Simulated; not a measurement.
Take CoP2 (space group P2_1/c, No. 14; non-magnetic; a cell from a computed database, its experimental status unchecked) as the base.

```yaml
crystal:
  lattice:
    - [5.47495, 0.00000, 0.00000]
    - [0.00000, 5.48391, 0.00000]
    - [-2.30822, 0.00000, 5.05223]
  atoms:
    - { symbol: Co, position: [0.27224, 0.49897, 0.78989] }
    - { symbol: Co, position: [0.72776, 0.50103, 0.21011] }
    - { symbol: Co, position: [0.72776, 0.99897, 0.71011] }
    - { symbol: Co, position: [0.27224, 0.00103, 0.28989] }
    - { symbol: P, position: [0.15712, 0.87162, 0.87061] }
    - { symbol: P, position: [0.84288, 0.12838, 0.12939] }
    - { symbol: P, position: [0.84288, 0.37162, 0.62939] }
    - { symbol: P, position: [0.15712, 0.62838, 0.37061] }
    - { symbol: P, position: [0.33954, 0.37026, 0.18324] }
    - { symbol: P, position: [0.66046, 0.62974, 0.81676] }
    - { symbol: P, position: [0.66046, 0.87026, 0.31676] }
    - { symbol: P, position: [0.33954, 0.12974, 0.68324] }
```

Cartesian axes are those of the cell as printed.

Level of theory: DFT with PBEsol, PAW potentials and a 420 eV plane-wave cutoff, no spin-orbit coupling.

Before the change:

* **Volume per atom**: 12.64 Å³
* **Smallest direct gap**: 0.52 eV
* **Band gap**: 0.52 eV

Modification: uniaxial stress, 1 GPa compression along x, with the cell and atoms free to relax against it.

### Question
How does this affect the volume per atom, smallest direct gap, band gap and energy relative to the base?

### Answer
The volume per atom falls by 0.02 Å³, from 12.64 Å³ to 12.62 Å³; the smallest direct gap grows by 0.01 eV, from 0.52 eV to 0.53 eV; the band gap is still 0.52 eV; the energy is nearly the same.

Load acts through the strain it causes; cell and atoms are relaxed under it. Beyond what the load breaks, stability against distortions was not tested. Seeded moments were not kept for the base. The final runs are not spin-polarised.
